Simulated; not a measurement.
Structure of amorphous Zr₂₀O₄₃Al₂ (periodic cell):

```xyz
65
Lattice="9.2820 0.0000 0.0000 0.0000 9.2820 0.0000 0.0000 0.0000 9.2820" Properties=species:S:1:pos:R:3 pbc="T T T"
Zr     0.4153     7.1584     7.1007
Zr     6.0399     4.1573     3.7077
Zr     0.5620     3.4327     4.6728
Zr     8.6090     6.3013     3.9339
Zr     6.7485     1.0656     5.1234
Zr     4.5322     3.7548     0.4331
Zr     5.3031     7.9077     2.6773
Zr     3.1045     5.6514     4.2805
Zr     6.1430     0.0423     8.5644
Zr     8.3578     2.7311     8.2241
Zr     8.9254     8.3039     1.0465
Zr     3.0371     8.8392     6.4135
Zr     6.9139     5.9385     9.1887
Zr     3.5764     2.0338     3.2938
Zr     0.6472     4.8541     1.1262
Zr     3.1714     6.8895     0.2346
Zr     2.2791     1.0445     9.2365
Zr     5.8625     7.0481     5.7878
Zr     1.8727     4.3978     7.4617
Zr     0.9414     0.3110     3.8324
O      1.2575     0.2688     1.6106
O      4.9462     5.8309     0.5071
O      6.4037     8.5938     4.3299
O      5.1556     2.4524     5.1076
O      3.9832     3.8749     7.7322
O      3.3716     2.2560     1.2116
O      8.0111     6.8637     5.8045
O      6.2249     3.9996     1.6502
O      2.6448     3.6032     5.4804
O      7.3225     1.2857     7.1370
O      3.8724     7.4115     5.0990
O      4.9536     5.1828     5.2480
O      6.5142     6.2451     3.5627
O      1.1847     8.2118     5.4092
O      1.4083     8.9027     7.9300
O      3.5671     6.7914     2.5669
O      0.1843     5.2883     8.3365
O      5.9063     7.0203     7.7565
O      8.2990     6.1192     1.5338
O      1.1067     5.5394     5.6190
O      8.5800     3.3106     1.0374
O      5.7817     1.9152     0.1685
O      8.0130     0.9024     0.4341
O      8.8802     8.1747     3.1270
O      1.5277     2.3041     3.2653
O      4.4325     0.3485     2.7213
O      5.3049     9.1082     6.5465
O      6.9384     4.1999     8.2187
O      1.2767     7.0006     0.8615
O      0.1940     3.2228     6.6068
O      2.5711     4.7889     0.3453
O      1.2400     2.7042     8.7300
O      2.5122     6.5523     7.5441
O      6.6656     2.0739     3.2007
O      6.5120     8.1163     1.0575
O      2.7917     0.7712     4.7882
O      1.0893     5.1484     3.1717
O      8.2199     7.6793     8.4620
O      8.8122     1.4240     4.6976
O      3.3216     1.3991     7.3313
O      3.9939     4.0849     3.0758
O      8.0440     4.2807     4.2737
O      3.9743     8.7536     9.1221
Al     3.9701     2.7504     6.3843
Al     7.0913     2.3072     1.4691
```

Computed with PBE, scalar-relativistic without spin-orbit coupling (plane waves to 420 eV, PAW).

It comes from a melt-quench run on a machine-learned potential (CHGNet), relaxed afterwards by DFT. O atoms were pushed apart under 1.9 Å during the dynamics, to hinder bonds among them. The hot cell started wider than the set density and was brought back towards it in steps. It is the lowest in DFT energy of 2 quenches. It is a model cell: composition and starting density were chosen by hand, and all elements were melted together. No dispersion term was used. Its density started from a set value of 5.15 and ended at 5.33 g/cm³. The simulated quench (nominally 380 K/ps over its main leg) is rapid and tends to freeze in more defects than a deposited or slowly cooled glass has. One small periodic cell is one sample of the glass; other quenches scatter about these values. The volume was free in the relaxation, at fixed shape. Stress components on the final sampling reach 1.1 GPa.

Cut-offs for bonds: Zr-Zr 3.41 Å, Zr-O 2.92 Å, Zr-Al 3.04 Å, O-O 1.58 Å, O-Al 2.24 Å, Al-Al 2.66 Å. Two cations that share two anions don't count as bonded, nor two that share one unless they lie closer than Zr-Zr 3.32 Å, Zr-Al 2.95 Å, Al-Al 2.59 Å.

Q: Give the coordination numbers, mean bond lengths and angles.

A: 
The mean coordination of Zr by anions comes out as 7.00 (5 with 6, 10 with 7, 5 with 8), the mean coordination of O is 3.47 (1 with 2, 24 with 3, 15 with 4, 3 with 5) and the mean coordination of Al by anions is 4.50 (1 with 4, 1 with 5). The mean Zr-O bond is 2.219 Å (spread 0.203 Å, 140 counted). The mean O-Al bond is 1.836 Å (spread 0.070 Å, 9 counted), the bond angle at Zr comes out as mean 100.8°, spread 29.9° and the bond angle at O is mean 111.4°, spread 20.5°. The bond angle at Al is mean 106.6°, spread 20.3°.

Q: List the pairs of like atoms that count as bonded by the rules above.

A: There are none by these rules.

Q: What Bader charges do the atoms carry, from a run on the zone centre alone?

A: Means (range): Zr +2.56 e (+2.52 to +2.60), O -1.31 e (-1.47 to -1.19), Al +2.52 e (+2.52 to +2.52).
| atom | charge (e) |
|---|---|
| Zr1 | +2.58 |
| Zr2 | +2.56 |
| Zr3 | +2.56 |
| Zr4 | +2.57 |
| Zr5 | +2.58 |
| Zr6 | +2.59 |
| Zr7 | +2.52 |
| Zr8 | +2.57 |
| Zr9 | +2.60 |
| Zr10 | +2.55 |
| Zr11 | +2.57 |
| Zr12 | +2.56 |
| Zr13 | +2.56 |
| Zr14 | +2.53 |
| Zr15 | +2.57 |
| Zr16 | +2.56 |
| Zr17 | +2.59 |
| Zr18 | +2.54 |
| Zr19 | +2.53 |
| Zr20 | +2.53 |
| O21 | -1.29 |
| O22 | -1.26 |
| O23 | -1.24 |
| O24 | -1.47 |
| O25 | -1.41 |
| O26 | -1.26 |
| O27 | -1.28 |
| O28 | -1.37 |
| O29 | -1.46 |
| O30 | -1.29 |
| O31 | -1.28 |
| O32 | -1.27 |
| O33 | -1.30 |
| O34 | -1.30 |
| O35 | -1.30 |
| O36 | -1.27 |
| O37 | -1.30 |
| O38 | -1.24 |
| O39 | -1.30 |
| O40 | -1.31 |
| O41 | -1.40 |
| O42 | -1.40 |
| O43 | -1.41 |
| O44 | -1.29 |
| O45 | -1.25 |
| O46 | -1.19 |
| O47 | -1.30 |
| O48 | -1.22 |
| O49 | -1.26 |
| O50 | -1.23 |
| O51 | -1.30 |
| O52 | -1.28 |
| O53 | -1.30 |
| O54 | -1.45 |
| O55 | -1.31 |
| O56 | -1.27 |
| O57 | -1.33 |
| O58 | -1.29 |
| O59 | -1.26 |
| O60 | -1.44 |
| O61 | -1.30 |
| O62 | -1.29 |
| O63 | -1.32 |
| Al64 | +2.52 |
| Al65 | +2.52 |
